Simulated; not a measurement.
The structure below was relaxed with r2SCAN/PAW, no SOC, at pressure −2 GPa.

```
HgTe
1.0
    0.00000     3.35053     3.35053
    3.35053     0.00000     3.35053
    3.35053     3.35053     0.00000
Hg Te
1 1
Direct
  0.00000   0.00000   0.00000
  0.25000   0.25000   0.25000
```

Problem. Find the space group and the Wyckoff positions.

Solution. Space group F-43m (No. 216); a = b = c = 6.701 Å, α = β = γ = 90.00°

| atom | site | symmetry | x | y | z |
|---|---|---|---|---|---|
| Hg | 4a | -43m | 0.0000 | 0.0000 | 0.0000 |
| Te | 4c | -43m | 0.2500 | 0.2500 | 0.2500 |

Problem. Describe the coordination.

Solution. The crystal has 8 atoms in its conventional cell. Conventional cell: a = 6.701 Å, b = 6.701 Å, c = 6.701 Å, α = 90.00°, β = 90.00°, γ = 90.00°. Hg sees 4 Te at 2.902 Å (tetrahedral). Te has 4 Hg at 2.902 Å (tetrahedral). (Neighbours: up to the widest gap in distance over summed covalent radii, below 1.35, at either atom; cation-cation and far metal-metal contacts left out.)

Spin-orbit coupling, missing from the scalar runs, can matter with Hg and Te. Load acts through the strain it causes; cell and atoms are relaxed under it. No phonon test of stability was made. All final runs are without spin polarisation. The cell was made from HgTe in the zinc blende structure (space group F-43m, No. 216) by this change: pressure −2 GPa.
